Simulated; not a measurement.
## Effect of biaxial strain −2.00 %, plane normal [001], relaxed out of plane on Mg2Ge

Take Mg2Ge in the anti-fluorite structure (space group Fm-3m, No. 225; a = 6.421 Å) as the base. Axes: x, y, z lie along the cube axes.

One thing is altered: biaxial strain −2.00 %, plane normal [001], relaxed out of plane (Cartesian); in-plane vectors clamped, the third vector and the atoms free.

Method: PBE, spin-orbit coupling left out. Settings: 9×9×9 k-points, 0.05 eV Fermi–Dirac smearing.

| quantity | base | changed | shift |
|---|---|---|---|
| volume per atom | 22.06 Å³ | 21.36 Å³ | -0.70 Å³ |
| space group | Fm-3m (No. 225) | I4/mmm (No. 139) | – |
| energy relative to the base (free energy F) | 0 meV/atom | +6.9 meV/atom | +6.9 meV/atom |
| pressure (mean of the normal stresses, compression positive) | 0.00 GPa | 1.72 GPa | +1.72 GPa |
| band gap | 0.17 eV | 0.05 eV | -0.112 eV |
| gap character | – | indirect, Γ → X | – |
| valence-band top at Γ (three highest levels, from the VBM) | 0.00, 0.00, 0.00 eV | 0.00, 0.00, -0.13 eV | – |
| valley order (the lowest conduction-band minima on the path, energy above the VBM, named in the base's zone) | X along ⟨100⟩ 0.17 eV; L along ⟨111⟩ 0.94 eV; Γ 0.95 eV | X along [100] 0.05 eV; X along [001] 0.17 eV; L along [1-1-1] 1.00 eV; Γ 1.08 eV | – |
| out-of-plane strain | – | +0.82 % | – |
| ratio −ε⊥/ε∥ | – | 0.41 | – |
| mean in-plane stress (compression positive) | – | +2.6 GPa | – |

Final structure (turned so that z lies along the plane normal):

```
CELL_PARAMETERS angstrom
      4.44970     0.00000     0.00000
      0.00000     4.44970     0.00000
      2.22485    -2.22485     3.23694
ATOMIC_POSITIONS crystal
  Mg 0.75000 0.75000 0.50000
  Mg 0.25000 0.25000 0.50000
  Ge 0.00000 0.00000 0.00000
```

Whether these cells are dynamically stable was not tested. A zero or small gap of Mg2Ge can be the functional's error rather than a property of the material. Labels are those of the standard path for the cell's own space group.
